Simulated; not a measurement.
Start from CaSe in the rock salt structure (space group Fm-3m, No. 225; a = 5.958 Å). Axes: x, y, z lie along the cube axes.

Level of theory: plane-wave PAW DFT at the PBE level (unnamed code 420 eV), scalar-relativistic without spin-orbit coupling.

One thing is altered: the cell is scaled by 1.0250 in all directions, atoms relaxed at fixed cell.

Problem. Predict the stress tensor and what it implies for the stiffness.

Solution. Stress of the strained cell less that of the base (GPa, compression positive):
```
  -3.04    0.00    0.00
   0.00   -3.04    0.00
   0.00    0.00   -3.04
```

Then B = −ΔP/(ΔV/V₀) with ΔV/V₀ = 0.0769 gives secant stiffness values (nonlinear terms included at this strain): B ≈ 40 GPa.

As a check, the harmonic strain energy −½ V₀ Δσ:ε is 19 meV/atom; the computed energy rise is 21 meV/atom.

Whether these cells are dynamically stable was not tested.
